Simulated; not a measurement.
Consider InP in the zinc blende structure (space group F-43m, No. 216; a = 5.907 Å). Axes: x, y, z lie along the cube axes.

Method: r2SCAN (plane waves to 500 eV, PAW, no spin-orbit coupling).

Free-standing slabs (2 atom(s) a layer) normal to [110] with 15 Å of vacuum; in-plane cell held at bulk. The atoms were relaxed from their bulk positions with the slab's starting symmetry kept, which holds flat the single layer and the middle layer of the 3- and 7-layer slabs; forms of lower symmetry, which may have other gaps, were not tried.

One change was made to it. Results:

```json
[
 {"quantity": "band gap", "base": "1.03 eV", "after": "1.37 eV"},
 {"quantity": "gap character", "base": "direct at Γ", "after": "direct at Γ"}
]
```

**Question.** Which change produced these results?
A) 2 layers
B) 3 layers
C) 7 layers
D) 1 layer
E) 4 layers

**Answer.** C, 7 layers. For comparison, the band gap in the other runs: 3 layers gives 0.93 eV; 1 layer gives 0.32 eV; 4 layers gives 1.62 eV; 2 layers gives 2.10 eV.

No phonon test of stability was made. Labels are those of the standard path for the cell's own space group.

The program is a code for electronic structure.
